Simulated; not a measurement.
Starting geometry of a relaxation of a model of amorphous Hf18O39Sc2, as a machine-learned potential (CHGNet) left it. It is a model cell: composition and starting density were chosen by hand, and all elements were melted together.

```
CELL_PARAMETERS angstrom
      9.13629     0.00000     0.00000
      0.00000     9.13629     0.00000
      0.00000     0.00000     9.13629
ATOMIC_POSITIONS crystal
  Hf 0.44254 0.23103 0.76778
  Hf 0.80840 0.68484 0.34213
  Hf 0.91189 0.02391 0.26203
  Hf 0.86129 0.97205 0.62648
  Hf 0.42716 0.54569 0.34539
  Hf 0.05868 0.44872 0.32988
  Hf 0.20117 0.22021 0.06904
  Hf 0.12424 0.67745 0.60409
  Hf 0.30234 0.89971 0.13994
  Hf 0.75901 0.33208 0.56245
  Hf 0.07597 0.31972 0.73618
  Hf 0.91663 0.78080 0.93897
  Hf 0.58974 0.24926 0.18584
  Hf 0.41772 0.89591 0.79647
  Hf 0.25209 0.56937 0.96710
  Hf 0.80973 0.18672 0.89519
  Hf 0.62134 0.60880 0.71043
  Hf 0.30589 0.15505 0.42740
  O  0.00424 0.01651 0.45693
  O  0.78911 0.15133 0.12250
  O  0.74965 0.56440 0.53175
  O  0.94983 0.77985 0.70591
  O  0.13877 0.23652 0.30435
  O  0.61312 0.83594 0.69222
  O  0.55909 0.39574 0.67426
  O  0.58895 0.22925 0.94411
  O  0.44461 0.32059 0.37744
  O  0.01373 0.68836 0.41372
  O  0.34394 0.67411 0.16509
  O  0.86564 0.82576 0.16278
  O  0.18528 0.44281 0.13633
  O  0.98281 0.37297 0.52700
  O  0.83282 0.96467 0.88460
  O  0.48547 0.87519 0.01703
  O  0.34410 0.93133 0.35866
  O  0.58997 0.71206 0.28736
  O  0.47643 0.65403 0.53302
  O  0.01902 0.26004 0.95979
  O  0.13929 0.76190 0.98808
  O  0.73957 0.64884 0.91082
  O  0.99049 0.12131 0.72243
  O  0.29273 0.34877 0.89253
  O  0.23093 0.53754 0.44486
  O  0.44188 0.63883 0.86557
  O  0.87125 0.50560 0.23456
  O  0.75106 0.90327 0.42914
  O  0.26220 0.81819 0.67365
  O  0.43934 0.05107 0.61791
  O  0.72655 0.22362 0.37153
  O  0.12059 0.54379 0.78057
  O  0.25768 0.25983 0.61714
  O  0.39286 0.13333 0.17787
  O  0.84574 0.37406 0.77057
  O  0.71295 0.13939 0.67702
  O  0.10694 0.01690 0.13957
  O  0.54827 0.46049 0.15208
  O  0.31249 0.06671 0.89740
  Sc 0.53108 0.86505 0.47369
  Sc 0.57404 0.67083 0.06394
```

Method: PBE, scalar-relativistic without spin-orbit coupling (plane waves to 420 eV, PAW). Sampling: the zone centre alone; Fermi-Dirac width 0.02 eV; no spin polarisation. The cell may change its shape at fixed volume.

Neighbours within Hf-Hf 3.34 Å, Hf-O 2.70 Å, Hf-Sc 3.38 Å, O-O 1.58 Å, O-Sc 2.60 Å, Sc-Sc 3.41 Å count as bonded. Two cations that share two anions don't count as bonded, nor two that share one unless they lie closer than Hf-Hf 3.25 Å, Hf-Sc 3.28 Å, Sc-Sc 3.32 Å.

Question: What does the relaxation do?

Answer: The energy falls by 46 meV/atom in 39 steps, and the largest force component goes from 0.43 to 0.019 eV/Å. The run converged. Stress components of up to 2.7 GPa stay. Mean coordination at one set of cut-offs (metal atoms count anions alone where O, N, F or Cl are present): Hf 6.17 to 6.11, O 3.15 to 3.15, Sc 6.00 to 6.50.

Question: Which 12 atoms move most, and how (Å, apart from the cell's own change and a common shift)?

Answer: 
```
atom     dx     dy     dz
----  -----  -----  -----
O37   -1.00   0.32  -0.23
O21   -0.96  -0.37  -0.16
Hf2    0.27   0.99  -0.20
O41   -0.36   0.49  -0.70
O20    0.59   0.64  -0.16
O45   -0.14   0.81  -0.21
O44    0.27  -0.57   0.48
Hf3    0.53   0.55  -0.09
O19   -0.13  -0.70  -0.26
O30    0.05   0.73  -0.16
O24   -0.42  -0.60   0.11
O47   -0.37   0.08   0.59
```
